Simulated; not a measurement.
A periodic model of amorphous In14Ga6Zn6O36: The frame is taken from the quench, at a set temperature of 300 K (mean kinetic temperature of the stretch 308 K), run with the CHGNet potential and a short-range wall. O atoms were pushed apart under 1.9 Å during the dynamics, to hinder bonds among them. The volume is set by the preparation, not predicted. It is a model cell: composition and starting density were chosen by hand, and all elements were melted together. The stretch lasted under a few ps.

```yaml
crystal:
  lattice:
    - [9.31105, 0.00000, 0.00000]
    - [0.00000, 9.31105, 0.00000]
    - [0.00000, 0.00000, 9.31105]
  atoms:
    - { symbol: In, position: [0.39880, 0.75447, 0.09922] }
    - { symbol: In, position: [0.29409, 0.60715, 0.50949] }
    - { symbol: In, position: [0.87692, 0.65630, 0.50161] }
    - { symbol: In, position: [0.22849, 0.97139, 0.36241] }
    - { symbol: In, position: [0.01280, 0.32880, 0.44835] }
    - { symbol: In, position: [0.56310, 0.11354, 0.28211] }
    - { symbol: In, position: [0.09281, 0.63197, 0.24684] }
    - { symbol: In, position: [0.72695, 0.05326, 0.93926] }
    - { symbol: In, position: [0.63398, 0.42257, 0.09543] }
    - { symbol: In, position: [0.06817, 0.97136, 0.02672] }
    - { symbol: In, position: [0.06433, 0.62873, 0.84939] }
    - { symbol: In, position: [0.42404, 0.50065, 0.82217] }
    - { symbol: In, position: [0.54977, 0.86824, 0.48443] }
    - { symbol: In, position: [0.39204, 0.22206, 0.57345] }
    - { symbol: Ga, position: [0.00107, 0.29827, 0.05079] }
    - { symbol: Ga, position: [0.80168, 0.43041, 0.81085] }
    - { symbol: Ga, position: [0.93255, 0.94562, 0.68912] }
    - { symbol: Ga, position: [0.74390, 0.76994, 0.17685] }
    - { symbol: Ga, position: [0.68513, 0.73725, 0.82217] }
    - { symbol: Ga, position: [0.12634, 0.23484, 0.76555] }
    - { symbol: Zn, position: [0.32234, 0.87731, 0.77709] }
    - { symbol: Zn, position: [0.62871, 0.46740, 0.44941] }
    - { symbol: Zn, position: [0.73643, 0.19703, 0.62295] }
    - { symbol: Zn, position: [0.90540, 0.98225, 0.34339] }
    - { symbol: Zn, position: [0.30044, 0.37602, 0.23819] }
    - { symbol: Zn, position: [0.36838, 0.15790, 0.97541] }
    - { symbol: O, position: [0.14833, 0.18956, 0.96780] }
    - { symbol: O, position: [0.81868, 0.39642, 0.56756] }
    - { symbol: O, position: [0.33734, 0.85205, 0.55582] }
    - { symbol: O, position: [0.55583, 0.10889, 0.06226] }
    - { symbol: O, position: [0.57802, 0.10336, 0.52284] }
    - { symbol: O, position: [0.07484, 0.38878, 0.22594] }
    - { symbol: O, position: [0.46872, 0.43125, 0.59009] }
    - { symbol: O, position: [0.34598, 0.19178, 0.34691] }
    - { symbol: O, position: [0.39073, 0.37735, 0.01232] }
    - { symbol: O, position: [0.32994, 0.59141, 0.29206] }
    - { symbol: O, position: [0.06065, 0.86688, 0.82675] }
    - { symbol: O, position: [0.89166, 0.11428, 0.08304] }
    - { symbol: O, position: [0.68615, 0.25495, 0.81881] }
    - { symbol: O, position: [0.49396, 0.78031, 0.85461] }
    - { symbol: O, position: [0.86097, 0.63731, 0.75071] }
    - { symbol: O, position: [0.58974, 0.64576, 0.12965] }
    - { symbol: O, position: [0.06896, 0.87072, 0.23121] }
    - { symbol: O, position: [0.78644, 0.82920, 0.99573] }
    - { symbol: O, position: [0.08093, 0.56006, 0.46882] }
    - { symbol: O, position: [0.19204, 0.31885, 0.59789] }
    - { symbol: O, position: [0.62621, 0.33510, 0.29725] }
    - { symbol: O, position: [0.42744, 0.90303, 0.28617] }
    - { symbol: O, position: [0.73076, 0.92847, 0.73061] }
    - { symbol: O, position: [0.25895, 0.61225, 0.73460] }
    - { symbol: O, position: [0.96091, 0.14080, 0.68287] }
    - { symbol: O, position: [0.64955, 0.66742, 0.50798] }
    - { symbol: O, position: [0.83738, 0.41730, 0.02505] }
    - { symbol: O, position: [0.29146, 0.94890, 0.01200] }
    - { symbol: O, position: [0.33135, 0.10114, 0.75233] }
    - { symbol: O, position: [0.19071, 0.65243, 0.04108] }
    - { symbol: O, position: [0.86739, 0.64188, 0.26934] }
    - { symbol: O, position: [0.63286, 0.53266, 0.86684] }
    - { symbol: O, position: [0.97757, 0.85643, 0.51318] }
    - { symbol: O, position: [0.71916, 0.93111, 0.29461] }
    - { symbol: O, position: [0.05859, 0.12216, 0.37751] }
    - { symbol: O, position: [0.01538, 0.40190, 0.83766] }
```

Computed with PBE, scalar-relativistic without spin-orbit coupling (plane waves to 420 eV, PAW). Sampling: the zone centre alone; Fermi-Dirac width 0.02 eV; no spin polarisation.

**Question.** What static pressure (without the ions' kinetic part) does the frame have on this sampling and cutoff?

**Answer.** 10.3 kbar

**Question.** What forces act on the atoms?

**Answer.** 
```tsv
atom	Fx	Fy	Fz
In1	-0.82	0.91	-0.74
In2	1.05	-0.10	2.02
In3	-0.40	-0.03	0.95
In4	-0.33	0.89	0.49
In5	0.62	-0.26	0.53
In6	-0.52	0.41	-0.38
In7	-0.28	-0.14	-1.77
In8	-0.10	0.45	-0.58
In9	-1.22	0.29	-0.55
In10	0.32	-0.35	0.07
In11	0.86	0.36	0.61
In12	-0.22	-0.06	-0.23
In13	0.75	-0.33	0.20
In14	-0.34	-0.25	0.01
Ga15	-1.32	0.71	0.70
Ga16	0.67	-0.73	0.11
Ga17	0.62	-0.75	-0.42
Ga18	-0.26	-1.42	-0.16
Ga19	0.69	0.31	0.99
Ga20	-0.41	-0.39	-0.17
Zn21	-0.08	0.79	0.28
Zn22	-0.14	-0.06	0.66
Zn23	0.31	0.05	0.52
Zn24	1.56	0.52	0.27
Zn25	-0.01	-0.14	-0.62
Zn26	0.12	-0.64	-0.47
O27	-0.09	0.22	-0.37
O28	0.06	-0.12	-0.71
O29	-0.75	-0.59	-0.23
O30	-0.25	0.43	0.09
O31	0.91	-0.90	-0.81
O32	0.54	-0.22	-0.51
O33	-0.32	0.96	0.21
O34	0.23	0.21	-0.66
O35	0.85	-0.01	0.71
O36	-0.27	-0.58	0.02
O37	0.02	-0.12	-0.54
O38	0.92	0.20	-0.23
O39	0.50	-0.41	-0.47
O40	-0.73	-0.34	0.24
O41	-0.49	-0.05	-0.45
O42	0.07	0.42	0.88
O43	0.25	-0.33	0.25
O44	0.05	0.26	-0.79
O45	-0.78	-0.05	-0.17
O46	-0.57	0.29	-0.03
O47	0.02	-0.25	-0.07
O48	0.61	-0.15	-0.08
O49	0.45	-0.15	-0.09
O50	-0.22	0.49	-0.32
O51	-0.38	-0.11	0.20
O52	-0.16	0.69	0.13
O53	0.45	0.06	0.02
O54	0.71	-0.73	0.05
O55	-0.63	0.61	0.55
O56	-0.47	-0.16	-0.29
O57	-0.39	0.17	0.20
O58	0.68	0.39	-0.24
O59	-0.55	0.45	0.65
O60	-0.78	0.07	0.75
O61	-0.92	-0.44	-0.12
O62	0.34	-0.28	-0.13
```
(forces in eV/Å)
